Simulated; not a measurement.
# PBE against r2SCAN: LiNbO3, biaxial strain −3.12 %, plane normal [001], relaxed out of plane

The reference is LiNbO3 in its paraelectric high-temperature structure, not the ferroelectric ground state R3c (space group R-3c, No. 167; a = 5.223 Å, c = 13.795 Å (hexagonal axes)). Axes: x lies along a and z along c of the hexagonal cell.

(Cell as relaxed with PBE.)

Levels (PAW): PBE (420 eV, no spin-orbit coupling); r2SCAN (500 eV, without spin-orbit coupling).

Each level relaxes its own structure.

```json
[
 {"base": "volume per atom", "PBE": "10.86 Å³", "r2SCAN": "10.62 Å³"},
 {"base": "lattice parameter a", "PBE": "5.223 Å", "r2SCAN": "5.185 Å"},
 {"base": "band gap", "PBE": "2.50 eV", "r2SCAN": "2.97 eV"}
]
```

One thing is altered: compressive biaxial strain of 3.12 % in the plane normal to [001], as in epitaxy on a mismatched substrate; the out-of-plane cell vector and the atoms relax.

| quantity | PBE | r2SCAN |
|---|---|---|
| energy relative to the base (free energy F) | +19 meV/atom | +20 meV/atom |
| band gap | 2.55 eV | 3.03 eV |
| ratio −ε⊥/ε∥ | 0.79 | 0.81 |
| shift of the gap caused by the change | +0.05 eV | +0.05 eV |

PBE's energy relative to the base lies 1.2 meV/atom below r2SCAN's; PBE's band gap lies 0.48 eV below r2SCAN's; the two agree on the shift of the gap caused by the change. Neither level is exact; r2SCAN is the comparison here, not a measurement.

All cells kept the inversion centre of R-3c, so the polar distortion of the ferroelectric phase could not set in; the values hold for the paraelectric structure only.
